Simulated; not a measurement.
Reference: WS₂ (R3m), PBEsol+D3BJ with spin-orbit coupling, rigid bands (plane waves, PAW); axes and stresses refer to this cell.

```
WS2
1.0
    1.56016     0.90076     5.83965
   -1.56016     0.90076     5.83965
    0.00000    -1.80152     5.83965
W S
1 2
Direct
  0.00064   0.00064   0.00064
  0.42357   0.42357   0.42357
  0.24449   0.24449   0.24449
```

* **Seebeck coefficient, p-type 1e19 cm⁻³**: 228 μV/K
* **hole conductivity mass**: 0.55 mₑ
* **hole mass along x**: 0.46 mₑ

### Question
Change: hydrostatic pressure 2 GPa. What happens to Seebeck coefficient, p-type 1e19 cm⁻³, hole conductivity mass, hole mass along x?

### Answer
Seebeck coefficient, p-type 1e19 cm⁻³ shrinks to 221 μV/K; hole conductivity mass shrinks to 0.50 mₑ; hole mass along x shrinks to 0.40 mₑ.

### Question
Change: hydrostatic pressure 5 GPa. What happens to Seebeck coefficient, p-type 1e19 cm⁻³, hole conductivity mass, hole mass along x?

### Answer
Seebeck coefficient, p-type 1e19 cm⁻³ falls to 212 μV/K; hole conductivity mass decreases to 0.44 mₑ; hole mass along x drops to 0.34 mₑ.

Masses are for dilute carriers at 300 K, harmonic means over directions unless an axis is named. Seebeck coefficients are for the stated density at 300 K, with one relaxation time for all states and whether or not that doping can be reached. Stresses and pressures are the targets of the relaxation.  The structure type is held under load, also where the real crystal would transform.

WS2 (R3m) is not the form stable at room temperature and pressure; it is a metastable, high-pressure, high- or low-temperature or hypothetical form. PBEsol with a dispersion correction tends to overbind, so the cell can be several per cent short, in bad cases over ten, which usually narrows a gap: WS2 (R3m).
